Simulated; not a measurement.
CsPbCl3 under load (space group P4/mmm), the program with PBEsol with spin-orbit coupling, rigid bands. Condition of this run: uniaxial stress zz = -1 GPa (compression positive) (the target of the relaxation). Band gap 0.67 eV, N_c = 1.68e18 cm⁻³ and N_v = 1.42e18 cm⁻³ at 300 K, conductivity masses along z (a = (5.61, 0.00, 0.00) Å; b = (0.00, 5.61, 0.00) Å; c = (0.00, 0.00, 5.73) Å) of 0.172 mₑ (electrons) and 0.173 mₑ (holes). Take k_BT = 0.02585 eV.

Question: Find the intrinsic carrier density and the intrinsic Fermi level.

Answer: n_i = √(N_c N_v) exp(−E_g/2k_BT) = 1.54e18 × exp(−12.96) = 3.6e12 cm⁻³. The level lies (k_BT/2) ln(N_v/N_c) = -2 meV from mid-gap (positive towards the conduction band). Each 0.1 eV added to the gap lowers n_i by a factor of 6.9.

Question: What thermal injection velocity √(2k_BT/πm) limits a ballistic channel along the direction named?

Answer: 1.30e7 cm/s for electrons and 1.29e7 cm/s for holes, a ratio of √(m_h/m_e) = 1.00, for dilute carriers.

Rigid bands with the computed gap; masses take one relaxation time for all states. The cell is the cubic perovskite without octahedral tilts, stretched along z. PBEsol with spin-orbit coupling puts the gap of CsPbCl3 far below the measured one, so the real material's n_i is many orders of magnitude lower.
